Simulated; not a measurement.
AlP under load (space group I-4m2), the program with PBE with spin-orbit coupling, rigid bands. Condition of this run: biaxial stress in (001) of -2.8 GPa (compression positive) (the target of the relaxation). Band gap 1.33 eV, N_c = 6.70e18 cm⁻³ and N_v = 1.02e19 cm⁻³ at 300 K, conductivity masses along y (a = (0.00, 2.80, 2.66) Å; b = (2.80, 0.00, 2.66) Å; c = (2.80, 2.80, 0.00) Å) of 0.291 mₑ (electrons) and 0.651 mₑ (holes). Take k_BT = 0.02585 eV.

Q: A film of it is 8 nm thick, with its normal along the direction named. Estimate the confinement energies in an infinite well.

A: ħ²π²/(2m t²) = 0.376 eV·nm²/(m/mₑ × t²) gives 20.2 meV for electrons and 9.03 meV for holes, so the gap would widen to about 1.36 eV. Finite barriers and nonparabolic bands lower this, and with several valleys or bands the heaviest mass along the normal sets the lowest level, not this average.

Q: What built-in voltage has an abrupt junction with N_A = 1e17 and N_D = 1e17 cm⁻³, all dopants ionised?

A: V_bi = E_g/e − (k_BT/e) ln(N_c N_v/(N_A N_D)) = 1.33 − 0.02585 × 8.83 = 1.10 V, for the computed gap.

Q: What thermal injection velocity √(2k_BT/πm) limits a ballistic channel along the direction named?

A: 9.97e6 cm/s for electrons and 6.67e6 cm/s for holes, a ratio of √(m_h/m_e) = 1.50, for dilute carriers.

Rigid bands with the computed gap; masses take one relaxation time for all states. Geometry: cell and atoms relaxed with PBEsol.
